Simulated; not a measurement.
System: antifluorite Li2Te. Method: LDA (PAW).

Settings: plane-wave cutoff 520 eV, 10×10×10 k mesh, Fermi–Dirac smearing 0.01 eV, scalar-relativistic PAW data made under PBE.

Properties against volume:

| V (Å³/atom) | P (GPa) | direct gap at Γ (eV) | smallest gap on the k mesh (eV) |
|---|---|---|---|
| 20.015 | 2.06 | 3.555 | 2.192 |
| 20.441 | 1.29 | 3.463 | 2.225 |
| 20.866 | 0.61 | 3.375 | 2.255 |
| 21.292 | -0.02 | 3.291 | 2.283 |
| 21.718 | -0.58 | 3.210 | 2.310 |
| 22.144 | -1.09 | 3.132 | 2.335 |
| 22.570 | -1.56 | 3.058 | 2.358 |

The fundamental gap (2.28 eV at the equilibrium volume, with added k points) lies elsewhere than Γ–Γ.

Spin–orbit coupling is not included; with these elements it can move the gap by several tenths of an eV or more.
